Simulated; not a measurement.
We look at the energy of the reaction as written. Reaction: 4 Hf (hcp) + 4 O2 (gas) → cell A. Negative: the products are lower in energy.

Cell A: a slab of composition Hf4O8 built on HfO2 (P2₁/c) (001), with 6 atoms on that crystal's sites, 12 atoms, rectangular cell of 5.16 × 5.21 Å (26.9 Å²), symmetry P-1 within 0.02 Å, 4.5 Å thick under 17 Å of vacuum, in-plane vectors held at the crystal's; planes from bottom to top: (O2 | Hf2 | O2) × 2; spin state with PBE: run without spin, k-point mesh 6×6×1.
```
HfO2
1.0
    5.16111     0.00000     0.00000
    0.00000     5.21187     0.00000
    0.00000     0.00000    21.05029
Hf O
4 8
Cartesian
  3.84512   3.05550   9.12060
  0.38621   2.15637  11.92968
  1.26459   0.44956   9.12058
  2.96674   4.76231  11.92971
  2.52010   1.72328   8.27816
  1.71123   3.48859  12.77212
  2.35907   4.16239   9.90708
  1.87226   1.04949  11.14321
  4.45277   3.65539  11.14325
 -0.22144   1.55648   9.90703
  4.29174   0.88266  12.77199
  5.10070   4.32922   8.27830
```

Reference: Hf (hcp, P6₃/mmc), 2 atoms in the cell, k-point mesh 24×24×12 on the run's own vectors. Conventional cell: a = b = 3.204 Å, c = 5.072 Å, α = β = 90.00°, γ = 120.00°.

Reference: an isolated O2 molecule (triplet) in a box of 11 × 11 × 13 Å.

Plane-wave PAW calculations with the program, its default PAW set, cutoff 420 eV, 500 eV for r2SCAN. The structures are at rest with PBE, within the held lattices; other levels are single points on them. HSE06 runs on coarser k-point meshes, mended by the PBE difference between the two meshes. Some cells are metallic or hold partly filled levels, where a hybrid on a coarse mesh is less sure. Neutral cells; Fermi-Dirac smearing of at most 0.10 eV in the solids, energies taken to zero width. The lattices are those relaxed with PBE or held as stated, so at other levels the solids can be strained, which adds to the spread. A dispersion term (D3(BJ), or D4 for r2SCAN) was computed beside these levels and is taken off wherever the name lacks it. Nuclei at rest; no vibrational terms. No structure search was made; lower ones may exist. Spin-orbit coupling is left out. Values are for these cell sizes.

### Question
What is the computed value (PBE)?

### Answer
-37.77 eV, for 4 Hf (hcp) + 4 O2 (gas) → cell A.

### Question
What do the other levels give, and how wide is the spread?

### Answer
| Functional | value (eV) | less PBE |
|---|---|---|
| r2SCAN | -40.74 | -2.97 |
| HSE06 | -39.36 | -1.59 |

The levels shown span 2.97 eV, from r2SCAN (-40.74) to PBE (-37.77).
